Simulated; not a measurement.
Defect migration in tetragonal SrTiO3: Sc-vacancy pair (Sc on one host Ti site, one O site vacant), charge state +1. The step: a nearby O atom hops onto the vacant site (Sc-vacancy distance between ideal sites 1.97 → 4.41 Å); the atom moves 2.19 Å along (-0.19, 0.20, -0.20) of the unit cell; the moving atom starts with neighbours Ti at 1.94, Ti at 2.04 Å and ends with Sc at 2.15; Ti at 1.89 Å. DFT values are from the program (plane-wave PAW, 420 eV unless said) in a cell of 80 host sites, spin-restricted, static, with no finite-size correction. The charge state is imposed; whether it is stable for some Fermi level was not computed. Forms of the defect that were not tried may lie lower. The start lies 0.13 eV above the lowest site run (PBE). For the PBE band: the saddle point's order was not checked.

```tsv
Level	Forward barrier (eV)	Cost of the band or of the saddle's single point
CHGNet universal potential (has no charge state), its own band	0.39	-
PBE, one k-point at (0.250, 0.250, 0.250), band relaxed	0.32	very roughly 70 core-minutes
PBE, a 2×2×2 k-point mesh shifted by half a step, same geometries	0.31	very roughly 4 core-minutes
r2SCAN at 500 eV, one k-point at (0.250, 0.250, 0.250), same geometries	(withheld)	very roughly 2.4 core-minutes
```

Task: Fill in the missing entries.

Result: 
- r2SCAN at 500 eV, one k-point at (0.250, 0.250, 0.250), same geometries, Forward barrier (eV): 0.35

The program is a first-principles code.
